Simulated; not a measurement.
Consider CsPbBr₃ in the cubic perovskite structure (space group Pm-3m, No. 221; a = 6.003 Å). Axes: x, y, z lie along the cube axes.

Computed with PBE (plane waves to 420 eV, PAW, scalar-relativistic without spin-orbit coupling).

Before the change:

```
Property           Result
---------  --------------
Hole mass  0.18 mₑ (at R)
```

The change: uniaxial strain ε_zz = +1.20 %, all other strain components held at zero; the atoms relax in the strained cell.

How does this affect the electron mass?

The electron mass amounts to 0.095 mₑ along z, 0.84 mₑ across (at R).

How does this affect the hole mass?

The hole mass changes from 0.18 mₑ (at R) to 0.20 mₑ along z, 0.18 mₑ across (at R).

With Pb present, leaving out spin-orbit coupling can change the band edges. The levels and masses belong to the bands next to the band gap. Effective masses come from finite differences of ±0.01 Å⁻¹. No phonon test of stability was made. Many cubic perovskites are stable only at high temperature; tilts and polar distortions were not tested. This is not the structure that CsPbBr3 has at room temperature and ambient pressure.

The program is an electronic-structure code.
